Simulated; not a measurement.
**A computed series for InP: response to strain**

Start from InP in the zinc blende structure (space group F-43m, No. 216; a = 5.878 Å). Axes: x, y, z lie along the cube axes.

Strains are applied to the cell and any free atomic positions relax; under biaxial strain the out-of-plane vector relaxes too.

The values are results of PBEsol/PAW, scalar-relativistic without spin-orbit coupling, not measurements.

Notes on the quantities. energy relative to the base: free energy F.

```csv
"biaxial strain, plane normal [001], relaxed out of plane (%)",energy relative to the base (meV/atom)
-3,13.5
-2.5,9.2
-2,5.9
-1.5,?
-1,1.4
-0.5,0.4
0,0.0
```

Question: Fit ΔE = Aε² + Bε³ (ε in %) to the rows shown and predict the withheld row.

Answer: Least squares on the printed values gives A = 1.39 and B = -0.035 meV/atom (largest residual 0.1 meV/atom); this predicts 3.3 meV/atom, and the run gives 3.3 meV/atom, in agreement.

No phonon test of stability was made.
